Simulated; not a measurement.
This concerns the formation energy of RhSi (P2₁3) from the elements. Reaction: Si (diamond) + Rh (fcc) → RhSi (P2₁3). Negative: the products are lower in energy. The value is per atom of the solid.

RhSi (P2₁3), 8 atoms in the cell; this is a cell from a database of computed structures that this text hasn't matched to a measured one; spin state with PBE: run without spin, k-point mesh 8×8×8 on the run's own vectors.
```
CELL_PARAMETERS angstrom
      4.71811     0.00000     0.00000
      0.00000     4.71811     0.00000
      0.00000     0.00000     4.71811
ATOMIC_POSITIONS crystal
  Si 0.15809 0.34191 0.65809
  Si 0.34191 0.65809 0.15809
  Si 0.65809 0.15809 0.34191
  Si 0.84191 0.84191 0.84191
  Rh 0.84735 0.65265 0.34735
  Rh 0.65265 0.34735 0.84735
  Rh 0.34735 0.84735 0.65265
  Rh 0.15265 0.15265 0.15265
```

Si (diamond, Fd-3m), 2 atoms in the cell, k-point mesh 10×10×10 on the run's own vectors. Conventional cell: a = 5.470 Å, b = 5.470 Å, c = 5.470 Å, α = 90.00°, β = 90.00°, γ = 90.00°.

Rh (fcc, Fm-3m), 1 atom in the cell; spin state with PBE: run without spin, k-point mesh 26×26×26 on the run's own vectors. Conventional cell: a = 3.832 Å, b = 3.832 Å, c = 3.832 Å, α = 90.00°, β = 90.00°, γ = 90.00°.

Computed with an electronic-structure code (plane waves, PAW), the program's default PAW set, cutoff 420 eV. The structures are at rest with PBE. Neutral cells; Fermi-Dirac smearing of at most 0.10 eV in the solids, energies taken to zero width. A dispersion term (D3(BJ), or D4 for r2SCAN) was computed beside these levels and is taken off wherever the name lacks it. Nuclei at rest; no vibrational terms. No structure search was made; lower ones may exist.

**Question.** Predict the value from PBE.

**Answer.** -0.79 eV/atom, for Si (diamond) + Rh (fcc) → RhSi (P2₁3).

The program is a code for electronic structure.
